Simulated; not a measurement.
# Response to strain in HfOs

Start from HfOs in the CsCl type structure (space group Pm-3m, No. 221; a = 3.2241 Å; relaxed with 0.1 eV smearing). Axes: x, y, z lie along the cube axes.

Strains are applied to the cell and any free atomic positions relax.

All numbers come from PBEsol (plane waves to 420 eV, PAW, no SOC).

Notes on the quantities. energy relative to the base: free energy F.

| variant | volume per atom | pressure | energy relative to the base | space group |
|---|---|---|---|---|
| base | 16.76 Å³ | 0.0 GPa | 0 meV/atom | Pm-3m (No. 221) |
| isotropic strain +1.13 % | 17.33 Å³ | -7.5 GPa | +14 meV/atom | Pm-3m (No. 221) |
| isotropic strain +2.82 % | 18.21 Å³ | -16.7 GPa | +82 meV/atom | Pm-3m (No. 221) |
| uniaxial strain ε_yy = +5.74 % | 17.72 Å³ | -11.6 GPa | +65 meV/atom | P4/mmm (No. 123) |
| uniaxial strain ε_zz = +3.06 % | 17.27 Å³ | -6.7 GPa | +20 meV/atom | P4/mmm (No. 123) |
| tensor shear ε_xz = +0.92 % | 16.76 Å³ | 0.1 GPa | +2.0 meV/atom | Cmmm (No. 65) |
| tensor shear ε_xy = +3.81 % | 16.73 Å³ | 1.2 GPa | +35 meV/atom | Cmmm (No. 65) |

Whether these cells are dynamically stable was not tested. The final runs are not spin-polarised.

The program is a quantum-chemistry and plane-wave code.
